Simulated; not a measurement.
# Response to strain in KNbO3

Start from KNbO3 in the cubic perovskite structure (space group Pm-3m, No. 221; a = 4.026 Å). Axes: x, y, z lie along the cube axes.

Strains are applied to the cell and any free atomic positions relax.

Levels (PAW): PBE (420 eV, no SOC); PBEsol (420 eV, no spin-orbit coupling).

The base cell above is that of PBE; each level relaxes its own structures.

```tsv
case	shift of the gap caused by the change, PBE	shift of the gap caused by the change, PBEsol
isotropic strain +1.32 %	-0.08 eV	…
uniaxial strain ε_xx = −3.62 %	+0.02 eV	…
uniaxial strain ε_zz = −0.45 %	0.00 eV	0.00 eV
```

### Question
Complete the table.

### Answer

- isotropic strain +1.32 %, shift of the gap caused by the change, PBEsol: -0.07 eV
- uniaxial strain ε_xx = −3.62 %, shift of the gap caused by the change, PBEsol: +0.02 eV

The two levels differ by at most about 0.02 eV. They put the cases in the same order.

Whether these cells are dynamically stable was not tested. Many cubic perovskites are stable only at high temperature; tilts and polar distortions were not tested. This is not the structure that KNbO3 has at room temperature and ambient pressure.
